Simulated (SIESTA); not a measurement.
# Relaxation of the atoms of Cs₂ScHgBr₆ (Fm-3m, 10 atoms in the cell) at several settings

```
Cs2ScHgBr6
1.0
    0.00000     5.74394     5.74394
    5.74394     0.00000     5.74394
    5.74394     5.74394     0.00000
Cs Sc Hg Br
2 1 1 6
Direct
  0.75000   0.75000   0.75000
  0.25000   0.25000   0.25000
  0.00000   0.00000   0.00000
  0.50000   0.50000   0.50000
  0.76741   0.23259   0.23259
  0.23259   0.76741   0.76741
  0.23259   0.76741   0.23259
  0.76741   0.23259   0.76741
  0.23259   0.23259   0.76741
  0.76741   0.76741   0.23259
```

Base: SIESTA 5.4.2 with GGA PBEsol, numerical atomic orbitals DZP, PseudoDojo PBEsol standard norm-conserving potentials (rewritten from UPF to PSML). Its settings: XC.functional = GGA; XC.authors = PBEsol; potentials = PseudoDojo PBEsol standard; PAO.BasisSize = DZP; PAO.EnergyShift = 0.01 Ry; MeshCutoff = 300 Ry; kgrid.MonkhorstPack = 3 3 3; OccupationFunction = MP; OccupationMPOrder = 1; ElectronicTemperature = 580.23 K; MaxSCFIterations = 150; SCF.Mixer.Method = Broyden; SCF.Mixer.Weight = 0.2; SCF.Mixer.History = 6; SCF.DM.Tolerance = 1.0E-05. Volume 37.90 Å³ per atom, held fixed while the atoms relax. All runs are without spin polarisation, although the cell has an odd number of electrons (91, formally Hg⁺ with one 6s electron), so a magnetic state wasn't tried.

Each line gives the change from the base single point and the result:

- atoms moved at random; MD.TypeOfRun: default → CG; MD.Steps: default → 40; MD.MaxForceTol: default → 0.1 eV/Ang: pressure -2.95 GPa; largest force (vector length) 0.089 eV/Å; relaxation steps 3; free energy against the base single point 0.4 meV/atom.
- atoms moved at random; MD.TypeOfRun: default → CG; MD.Steps: default → 40; MD.MaxForceTol: default → 0.03 eV/Ang: pressure -2.92 GPa; largest force (vector length) 0.012 eV/Å; relaxation steps 7; free energy against the base single point 0.0 meV/atom.
- MD.TypeOfRun: default → CG; MD.Steps: default → 40; MD.MaxForceTol: default → 0.02 eV/Ang: pressure -2.94 GPa; largest force (vector length) 0.008 eV/Å; relaxation steps 3; free energy against the base single point 0.0 meV/atom.

The starting cell comes from a database of computed structures (which also holds hypothetical and non-ambient phases and stackings), without a prior relaxation at this level. Values carry the incompleteness of an atom-centred basis.
